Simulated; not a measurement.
## Habitual settings against a tight run: Cu3N (Pm-3m, 4 atoms in the cell)

Self-consistent single point.

```
Cu3N
1.0
    3.88490     0.00000     0.00000
    0.00000     3.88490     0.00000
    0.00000     0.00000     3.88490
Cu N
3 1
Direct
  0.00000   0.00000   0.50000
  0.50000   0.00000   0.00000
  0.00000   0.50000   0.00000
  0.00000   0.00000   0.00000
```

Level of theory: PBE (plane waves, PAW).

Base settings: basis.ecutwfc = 420 eV; kpoints.mp_grid.grid = 7 7 7; hamiltonian.xc = pbe; hamiltonian.pseudopotentials = {kind: paw} (the program's default PAW files); scf.occupations.method = cold; scf.occupations.width = 0.1 eV.

Tight run (finer mesh or higher cutoff; not a proven limit): basis.ecutwfc: 420 eV → 590 eV; kpoints.mp_grid.grid: 7 7 7 → 10 10 10; scf.convergence.dr2_threshold: default (1e-07 eV) → 1e-09 eV; width narrowed by the program to 0.0566 eV. It gave top of the valence band (on the code's own zero) 10.25 eV; gap on the k-point mesh 0.37 eV; pressure -4.66 GPa.

Quick runs, as changes from the base:
- A: the base itself
- B: basis.ecutwfc: 420 eV → 335 eV; kpoints.mp_grid.grid: 7 7 7 → 2 2 2; kpoints.mp_grid.shift: default → 0.5 0.5 0.5
- C: basis.ecutwfc: 420 eV → 335 eV; kpoints.mp_grid.grid: 7 7 7 → 6 6 6; kpoints.mp_grid.shift: default → 0.5 0.5 0.5; scf.convergence.dr2_threshold: default (1e-07 eV) → 0.001 eV
- D: basis.ecutwfc: 420 eV → 250 eV; kpoints.mp_grid.grid: 7 7 7 → 6 6 6; scf.convergence.dr2_threshold: default (1e-07 eV) → 0.0001 eV; width narrowed by the program to 0.0854 eV
- E: basis.ecutwfc: 420 eV → 295 eV; kpoints.mp_grid.grid: 7 7 7 → 4 4 4; width narrowed by the program to 0.0519 eV
- F: basis.ecutwfc: 420 eV → 250 eV; kpoints.mp_grid.grid: 7 7 7 → 1 1 1

Gaps are read on each run's own mesh, which may miss the band edges.

The count of work is k-points × plane waves × bands × iterations; it is no time. 

Pressures in the table are the program's without its Pulay estimate, at a fixed set of plane waves; the tight run's value above holds the estimate.

The starting cell comes from a database of computed structures (which also holds hypothetical and non-ambient phases and stackings), without a prior relaxation at this level. Its lattice was rescaled by a random factor within 2.5 % of one. In the base run, with a pressure of about -5 GPa the cell is away from its equilibrium volume at this level.

```
run  energy less tight (meV/atom)  pressure less tight (GPa)  gap on the mesh less tight (eV)  count of work / tight
---  ----------------------------  -------------------------  -------------------------------  ---------------------
A                             3.1                      -0.32                            0.688                   0.13
B                           -44.4                      -6.77                            2.831                 0.0042
C                            53.2                      -6.12                            0.928                  0.026
D                          2031.6                    -137.78                            0.239                  0.061
E                           340.8                     -30.13                            0.020                  0.055
F                          2437.4                    -168.23                            2.543                 0.0034
```

Among the runs at the tight run's level, the energy misses run from 3.1 to 2437.4 meV/atom.

Left out of this page: 2 runs of the series with a known weakness of the program.

Keys are those of the program.
